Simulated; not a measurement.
1T (CdI2-type) MnBr₂

These are r²SCAN (PAW) values and carry that method's errors.

Run with plane-wave cutoff 500 eV, 12×12×6 k mesh (along the axes of the cell as run), Fermi–Dirac smearing 0.05 eV, spin-polarised with parallel moments, scalar-relativistic PAW data made under PBE.

Cell (relaxed at this level):

```yaml
crystal:
  lattice:
    - [3.86949, 0.00000, 0.00000]
    - [-1.93475, 3.35108, 0.00000]
    - [0.00000, 0.00000, 6.51349]
  atoms:
    - { symbol: Mn, position: [0.00000, 0.00000, 0.00000] }
    - { symbol: Br, position: [0.33333, 0.66667, 0.23150] }
    - { symbol: Br, position: [0.66667, 0.33333, 0.76850] }
```

- band gap = 2.63 eV (on the SCF k mesh)

Note: the magnetic order was assumed, not searched for or taken from measurement; the cell comes from a level without a dispersion term, which matters for the spacing of layers, chains or molecules; the volume lies 8 % above that of the published cell; the cell has widely spaced layers and the level no dispersion term, so their spacing and the moduli can rest on weak binding.

Spin–orbit coupling is not included.

Computed values are for the static lattice.
